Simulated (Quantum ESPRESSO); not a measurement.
## Converging the SCF threshold: CdF₂ (I4mm, 3 atoms in the cell)

```
CELL_PARAMETERS angstrom
      0.00000     2.68691     2.68691
      2.68691     0.00000     2.68691
      2.68691     2.68691     0.00000
ATOMIC_POSITIONS crystal
  Cd 0.00930 0.00930 0.99070
  F  0.25000 0.25000 0.25000
  F  0.75000 0.75000 0.75000
```

Computed with PBEsol, GBRV 1.5 ultrasoft (PBESOL) pseudopotentials (plane waves; Quantum ESPRESSO).

Base settings: ecutwfc = 40 Ry; ecutrho = 200 Ry; occupations = smearing; smearing = fd; degauss = 0.00147 Ry; potentials = {Cd: cd_pbesol_v1.uspp.F.UPF, F: f_pbesol_v1.4.uspp.F.UPF}; K_POINTS = automatic 8 8 8 0 0 0; conv_thr = 1e-09 Ry.

The mesh stays at the base's, so the ladder's end is converged at best in this setting alone.

Only quantities that move along the ladder and can be compared are tabulated.

The count of work is k-points × plane waves × bands × iterations; it is no time. 

The starting cell has typed, rounded lattice constants, without a prior relaxation at this level. Its lattice was rescaled by up to half a per cent. One atom was moved a little off its site on purpose.

| conv_thr | free energy less the last step's (meV/atom) | largest difference of a force vector from the last step's (eV/Å) | gap on the mesh (eV) | count of work / last |
|---|---|---|---|---|
| 0.0073 Ry | 1.44 | 0.053 | 2.979 | 0.25 |
| 0.00073 Ry | 0.22 | 0.023 | 2.925 | 0.33 |
| 7.3e-05 Ry | 0.22 | 0.023 | 2.925 | 0.33 |
| 7.3e-06 Ry | 0.00 | 0.023 | 2.916 | 0.42 |
| 7.3e-07 Ry | 0.00 | 0.000 | 2.916 | 0.50 |
| 7.3e-08 Ry | 0.00 | 0.002 | 2.918 | 0.58 |
| 7.3e-09 Ry | 0.00 | 0.002 | 2.918 | 0.58 |
| 1e-09 Ry | 0.00 | 0.001 | 2.918 | 0.67 |
| 7.3e-10 Ry | 0.00 | 0.001 | 2.918 | 0.67 |
| 7.3e-12 Ry | 0.00 | 0.000 | 2.918 | 0.92 |
| 7.3e-14 Ry | 0.00 | 0.000 | 2.918 | 1.0 |

Coarsest conv_thr that holds the forces within 0.005 eV/Å of the last step, with all finer ones: 7.3e-07 Ry; the step before is off by 0.023 eV/Å.

Coarsest conv_thr that holds the free energy within 0.5 meV/atom of the last step, with all finer ones: 0.00073 Ry, at 0.33 of the last step's count of work; the step before is off by 1.4 meV/atom.

Coarsest conv_thr that holds the gap on the mesh within 0.05 eV of the last step, with all finer ones: 0.00073 Ry, at 0.33 of the last step's count of work; the step before is off by 0.061 eV.
